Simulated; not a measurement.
**PBE against PBEsol: CaO, holes 1.5×10^21 cm⁻³**

Consider CaO in the rock salt structure (space group Fm-3m, No. 225; a = 4.831 Å).

(Cell as relaxed with PBE.)

Levels (PAW): PBE (420 eV, scalar-relativistic without spin-orbit coupling); PBEsol (420 eV, spin-orbit coupling left out).

Each level relaxes its own structure.

```tsv
base	PBE	PBEsol
volume per atom	14.09 Å³	13.54 Å³
lattice parameter a	4.831 Å	4.767 Å
band gap	3.66 eV	3.54 eV
```

One thing is altered: holes 1.5×10^21 cm⁻³, on a uniform background at fixed cell.

```csv
quantity,PBE,PBEsol
Fermi level relative to the doped band's edge (positive inside the band; to 0.05 eV),+0.10 eV,+0.15 eV
shift of the gap caused by the change,+0.09 eV,(withheld)
gap character,"indirect, Γ → X",(withheld)
```

**Question.** Given the PBE results, estimate those of PBEsol.

**Answer.** 
- shift of the gap caused by the change, PBEsol: +0.09 eV
- gap character, PBEsol: indirect, Γ → X

The two agree on the shift of the gap caused by the change and gap character. Their Fermi levels from the band edge differ by only one rounding step, which is no resolved difference. Neither level is exact; PBEsol is the comparison here, not a measurement.

Carriers are added with a uniform compensating background; total energy and stress of such cells depend on the potential's zero and are not compared; many-body gap narrowing is missing at this level. Stability against distortions was not tested.
